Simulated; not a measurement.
A 95-atom cell of N vacancy (broken-bond start) in wurtzite AlN, charge 0, off equilibrium (a step of a relaxation). Method: PBE, PAW (plane waves to 420 eV). 2×2×2 shifted k-points, spin-polarised from a moment of 1 μB. The relaxation began from the geometry relaxed at the charge before, with small random moves. Other starts of this defect can end lower.

```
95
Lattice="9.391 0.000 0.000 0.000 10.844 0.000 0.000 0.000 10.036" Properties=species:S:1:pos:R:3 pbc="T T T"
Al    -0.004     1.782     4.965
Al    -0.010     3.561     2.334
Al     1.501     0.808     2.549
Al     1.559     4.500     4.949
N     -0.005     3.569     4.294
N      1.582     0.882     4.455
N      1.574     4.514     1.863
Al    -0.023     1.957    10.090
Al    -0.003     3.630     7.457
Al     1.546     0.924     7.526
Al     1.570     4.546     9.994
N     -0.003     1.819     6.898
N      0.006     3.700     9.357
N      1.510     0.951     9.478
N      1.567     4.521     6.867
Al     0.000     7.222     4.991
Al     0.006     9.034     2.494
Al     1.563     6.321     2.478
Al     1.572     9.927     5.023
N      0.000     7.224     1.885
N      0.003     9.033     4.413
N      1.562     6.317     4.391
N      1.590     9.885     1.892
Al    -0.001     7.240    10.006
Al    -0.001     9.035     7.512
Al     1.565     6.325     7.491
Al     1.554     9.960    10.017
N     -0.001     7.231     6.904
N     -0.004     9.049     9.420
N      1.570     6.354     9.404
N      1.563     9.949     6.940
Al     3.140     1.804     5.017
Al     3.118     3.593     2.481
Al     4.697     0.897     2.499
Al     4.692     4.513     4.990
N      3.080     1.780     1.921
N      3.133     3.603     4.397
N      4.694     0.899     4.411
N      4.690     4.491     1.887
Al     3.108     1.821    10.039
Al     3.125     3.620     7.498
Al     4.694     0.911     7.534
Al     4.693     4.521    10.008
N      3.126     1.808     6.936
N      3.127     3.621     9.414
N      4.691     0.919     9.448
N      4.693     4.520     6.905
Al     3.131     7.217     4.995
Al     3.146     9.015     2.495
Al     4.698     6.304     2.482
Al     4.695     9.939     5.005
N      3.139     7.210     1.891
N      3.133     9.025     4.412
N      4.696     6.317     4.397
N      4.701     9.938     1.902
Al     3.132     7.245    10.012
Al     3.132     9.041     7.511
Al     4.695     6.328     7.502
Al     4.695     9.955    10.026
N      3.131     7.233     6.909
N      3.127     9.057     9.425
N      4.696     6.334     9.418
N      4.694     9.950     6.921
Al     6.251     1.802     5.010
Al     6.265     3.600     2.487
Al     7.915     0.853     2.545
Al     7.832     4.501     4.945
N      6.310     1.782     1.920
N      6.255     3.606     4.393
N      7.805     0.895     4.443
N      7.816     4.529     1.872
Al     6.277     1.817    10.043
Al     6.261     3.619     7.491
Al     7.838     0.921     7.522
Al     7.812     4.542     9.990
N      6.258     1.808     6.929
N      6.260     3.622     9.410
N      7.850     0.944     9.460
N      7.820     4.521     6.864
Al     6.260     7.220     4.992
Al     6.256     9.029     2.493
Al     7.826     6.328     2.481
Al     7.823     9.929     5.015
N      6.256     7.224     1.891
N      6.260     9.030     4.408
N      7.827     6.319     4.392
N      7.825     9.918     1.892
Al     6.258     7.245    10.010
Al     6.257     9.043     7.509
Al     7.823     6.327     7.487
Al     7.833     9.957    10.015
N      6.258     7.234     6.907
N      6.262     9.057     9.423
N      7.817     6.349     9.402
N      7.827     9.949     6.931
```

### Question
Which atoms (counted from 1) feel the largest forces, and how much energy is released by the end of this relaxation?

### Answer

```csv
atom,Fx,Fy,Fz,size (eV/Å)
Al8,0.08,-0.56,-0.54,0.78
Al2,0.04,0.36,0.48,0.60
Al3,0.19,0.26,-0.03,0.33
Al66,-0.23,-0.01,-0.21,0.31
Al1,0.08,0.18,0.24,0.31
```
Relaxation lowers the energy by 0.082 eV.
